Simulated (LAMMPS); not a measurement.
Consider a symmetric tilt boundary about [1-10] in NiAl (CsCl type), boundary plane (111) of one grain on (-1-11) of the other (0 K).

Level of theory: classical force field (static), pair style meam, file MoCoNiVFeAlCr_2nn.meam (LAMMPS).

```json
{
 "boundary energy (lowest found)": "0.951 J/m²",
 "excess_volume": "0.36 Å",
 "Σ": "3",
 "rotation_about_the_axis": "109.5 °",
 "disorientation (full cubic symmetry)": "60.00 °",
 "largest_excess_energy_of_an_atom": "0.28 eV",
 "lattice constant at 0 K": "2.877 Å",
 "cost": "around 7 core-minutes (rough)"
}
```

Potential: file MoCoNiVFeAlCr_2nn.meam of the LAMMPS distribution; its header cites Wang, J., Kwon, H., Kim, H.S. et al. A neural network model for high entropy alloy design. npj Comput Mater 9, 60 (2023).
